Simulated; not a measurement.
Band offsets of AlAs less GaAs at a (0001) junction, both in the wurtzite type (GaAs and AlAs held in this type, which need not be the stable form) on the lattice of GaAs, plain interfaces, from a 4/10 superlattice relaxed at PBE. Every level ran on that geometry; hybrids on coarser meshes.

Values marked by level come from PBE (plane waves to 420 eV, PAW); HSE06 (plane waves to 420 eV, PAW); HSE06 with spin-orbit coupling (plane waves to 420 eV, PAW). Geometries and values that name no level are of the first. Values not marked SOC have no spin–orbit coupling; PBE gaps are too small against experiment. Its k-point mesh 9×9×1, Fermi–Dirac width 0.01 eV. HSE06 ran on meshes of its own (6×6×3, 6×6×1); its edges and gaps are taken over the mesh and over extra points off it, mostly where PBE has its edges.

| level | valence offset (eV) | conduction offset (eV) | alignment |
|---|---|---|---|
| PBE | -0.43 | – | – |
| HSE06 edges, PBE line-up | (withheld) | (withheld) | (withheld) |
| HSE06 | (withheld) | (withheld) | – |
| HSE06+SOC | (withheld) | (withheld) | (withheld) |

### Question
Fill in the missing entries.

### Answer

- HSE06 edges, PBE line-up, valence offset (eV): -0.47
- HSE06 edges, PBE line-up, conduction offset (eV): +0.91
- HSE06 edges, PBE line-up, alignment: type I
- HSE06, valence offset (eV): -0.47
- HSE06, conduction offset (eV): +0.91
- HSE06+SOC, valence offset (eV): -0.49
- HSE06+SOC, conduction offset (eV): +0.91
- HSE06+SOC, alignment: type I

Against the last row, PBE's valence offset differs by +0.06 eV (PBE less that row).
